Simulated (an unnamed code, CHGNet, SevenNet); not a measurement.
Cs2O (R-3m, No. 166): properties by level of theory

```json
[
 {"level (code)": "CHGNet 0.3.0 (CHGNet)", "lattice constant a (Å)": "4.273", "lattice parameter c (Å)": "25.280"},
 {"level (code)": "SevenNet-0 (SevenNet)", "lattice constant a (Å)": "4.312", "lattice parameter c (Å)": "22.090"},
 {"level (code)": "PBE (unnamed code)", "lattice constant a (Å)": "4.250", "lattice parameter c (Å)": "22.807"},
 {"level (code)": "PBEsol (unnamed code)", "lattice constant a (Å)": "4.110", "lattice parameter c (Å)": "20.823"},
 {"level (code)": "HSE06 (unnamed code)", "lattice constant a (Å)": "4.218", "lattice parameter c (Å)": "21.882"}
]
```

Caveats: the cell moved over 20 % in volume from its start (CHGNet 0.3.0). The unnamed code's density-functional and Hartree–Fock values are scalar-relativistic unless marked +SOC, with PAW data made under PBE.

Static lattice: no zero-point or thermal effects.

The unnamed code is a first-principles code.
